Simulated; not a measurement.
Gap of wurtzite GaAs, (0001) cell, strained to GaP +1.0% (GaAs held in this type, which need not be the stable form; held in plane at the lattice of GaP strained by +1 %), on one geometry relaxed at PBE.

Methods: r2SCAN (plane waves to 500 eV, PAW); HSE06 (plane waves to 420 eV, PAW). Geometries and values that name no level are of the first. Spin–orbit coupling is left out. Its k-point mesh 9×9×5, Fermi–Dirac width 0.01 eV. HSE06 ran on meshes of its own (6×6×3); its edges and gaps are taken over the mesh and over extra points off it, mostly where PBE has its edges.

```
level   gap (eV)
------  --------
r2SCAN         …
HSE06       1.16
```

### Question
Fill in the missing entries.

### Answer

- r2SCAN, gap (eV): 0.77
